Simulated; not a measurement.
Start from MoSi₂ (space group I4/mmm, No. 139; a = 3.217 Å, c = 7.875 Å; relaxed with 0.1 eV smearing).

Structures relaxed with PBE, no spin-orbit coupling.

Base:

Simulated powder pattern, Cu Kα1, λ = 1.54056 Å (kinematic, ideal powder, no thermal factors, no anomalous dispersion; the 10 strongest lines at most, above 2 %, up to 2θ = 90°):

```
2θ (°)  I/Imax (%)    hkl
------  ----------  -----
22.56           32  (002)
29.98           60  (101)
39.59           71  (110)
44.51          100  (103)
46.05           19  (112)
57.23           23  (200)
65.95           12  (211)
75.26           41  (213)
85.26          7.6  (220)
85.31           15  (116)
```

The change: an isotropic linear strain of −3.00 %, atoms relaxed at fixed cell.

How do the reflections move or split?


Simulated powder pattern, Cu Kα1, λ = 1.54056 Å (kinematic, ideal powder, no thermal factors, no anomalous dispersion; the 10 strongest lines at most, above 2 %, up to 2θ = 90°):

```
2θ (°)  I/Imax (%)    hkl
------  ----------  -----
23.27           31  (002)
30.93           61  (101)
40.87           71  (110)
45.97          100  (103)
47.56           19  (112)
59.17           23  (200)
68.27           12  (211)
78.02           41  (213)
88.57          7.7  (220)
88.62           15  (116)
```

The indices refer to the base's conventional cell; one index is shown for lines that coincide.

Stability against distortions was not tested. All final runs are without spin polarisation.
